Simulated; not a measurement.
Start from WSi₂ (space group I4/mmm, No. 139; a = 3.229 Å, c = 7.870 Å; relaxed with 0.1 eV smearing). Axes: x, y, z lie along a, b, c of the conventional cell.

Calculations: PBE/PAW, spin-orbit coupling left out.

Modification: a pure shear with ε_xz = ε_zx = 0.0086, atoms relaxed at fixed cell.

### Question
What happens to the energy relative to the base?

### Answer
The energy goes up by 2.5 meV/atom.

### Question
Predict the new stress.

### Answer
The stress (xx, yy, zz, yz, xz, xy; compression positive) amounts to (0.1, 0.1, 0.1, 0.0, -3.4, 0.0) GPa.

The cells carry an imposed strain or load. Stability against distortions was not tested. The final runs are not spin-polarised.
